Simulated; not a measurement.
We look at the energy change on adding H to slab B from H2 (gas). Reaction: cell B + 1/2 H2 (gas) → cell A. The sign is products less reactants.

Cell A: a slab of Mo (bcc, Im-3m) cut along (110), 8 atoms, oblique cell of 3.16 × 2.74 Å (7.1 Å²), symmetry Cm, 14.4 Å thick under 16 Å of vacuum, in-plane vectors held at the crystal's; planes from bottom to top: Mo × 7 | H; added, foreign or displaced atoms, above the top plane: H bound to 3 Mo at 1.91–2.02 Å; against B it holds H more, on a cell with one atom a plane; spin state with PBE: run without spin, k-point mesh 18×21×1.
```
CELL_PARAMETERS angstrom
      3.16109     0.00000     0.00000
      1.58054     2.23523     0.00000
      0.00000     0.00000    30.40543
ATOMIC_POSITIONS crystal
  Mo 0.00085 0.99826 0.26577
  Mo 0.50081 0.99831 0.33582
  Mo 0.00077 0.99838 0.40977
  Mo 0.50035 0.99921 0.48330
  Mo 0.00030 0.99940 0.55685
  Mo 0.50239 0.99525 0.63048
  Mo 0.01263 0.97495 0.70261
  H  0.36524 0.26958 0.73785
```

Cell B: a slab of Mo (bcc, Im-3m) cut along (110), 7 atoms, oblique cell of 3.16 × 2.74 Å (7.1 Å²), symmetry Cmmm, 13.2 Å thick under 16 Å of vacuum, in-plane vectors held at the crystal's; planes from bottom to top: Mo × 7; all atoms within 0.5 Å of the crystal's sites, so no reconstruction; spin state with PBE: run without spin, k-point mesh 18×21×1.
```yaml
crystal:
  lattice:
    - [3.16109, 0.00000, 0.00000]
    - [1.58054, 2.23523, 0.00000]
    - [0.00000, 0.00000, 29.41135]
  atoms:
    - { symbol: Mo, position: [0.00000, 0.00000, 0.27513] }
    - { symbol: Mo, position: [0.50000, 0.00000, 0.34756] }
    - { symbol: Mo, position: [0.00000, 0.00000, 0.42396] }
    - { symbol: Mo, position: [0.50000, 0.00000, 0.50000] }
    - { symbol: Mo, position: [0.00000, 0.00000, 0.57604] }
    - { symbol: Mo, position: [0.50000, 0.00000, 0.65244] }
    - { symbol: Mo, position: [0.00000, 0.00000, 0.72487] }
```

Reference: an isolated H2 molecule (singlet) in a box of 11 × 11 × 13 Å.

All numbers come from an electronic-structure code, plane waves with PAW, the program's default PAW set, cutoff 420 eV. The structures are at rest with PBE, within the held lattices. Neutral cells; Fermi-Dirac smearing of at most 0.10 eV in the solids, energies taken to zero width. A dispersion term (D3(BJ), or D4 for r2SCAN) was computed beside these levels and is taken off wherever the name lacks it. Nuclei at rest; no vibrational terms. Cells are local rest points, mostly with their start's symmetry. No correction for cell size. Cell A has symmetry Cm and got no random move, so less symmetric positions, which may lie lower, weren't tried.

### Question
Estimate the value that PBE returns for this input.

### Answer
-0.70 eV, for cell B + 1/2 H2 (gas) → cell A.
